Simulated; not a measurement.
The reference is Na2S in the anti-fluorite structure (space group Fm-3m, No. 225).

```
Na2S
1.0
    0.00000     3.28397     3.28397
    3.28397     0.00000     3.28397
    3.28397     3.28397     0.00000
Na S
2 1
Direct
  0.25000   0.25000   0.25000
  0.75000   0.75000   0.75000
  0.00000   0.00000   0.00000
```

Cartesian axes are those of the cell as printed.

Method: plane-wave PAW DFT at the PBE level (unnamed code 420 eV), no SOC.

Strains are applied to the cell and any free atomic positions relax.

One change was made to it. Results:

The pressure (mean of the normal stresses, compression positive) goes from zero to 7.5 kbar; the electron mass stays 0.29 mₑ (at Γ).

Question: Which of these changes matches the shifts?
(A) uniaxial strain ε_zz = −2.50 %
(B) uniaxial strain ε_zz = −1.00 %
(C) uniaxial strain ε_zz = +1.50 %
(D) uniaxial strain ε_zz = +3.00 %

Answer: A, uniaxial strain ε_zz = −2.50 %. For comparison, the pressure in the other runs: uniaxial strain ε_zz = +1.50 % gives -4.1 kbar; uniaxial strain ε_zz = −1.00 % gives 2.9 kbar; uniaxial strain ε_zz = +3.00 % gives -7.8 kbar.

The levels and masses belong to the bands next to the band gap. Masses are band curvatures over ±0.01 Å⁻¹ around the edge. Stability against distortions was not tested.
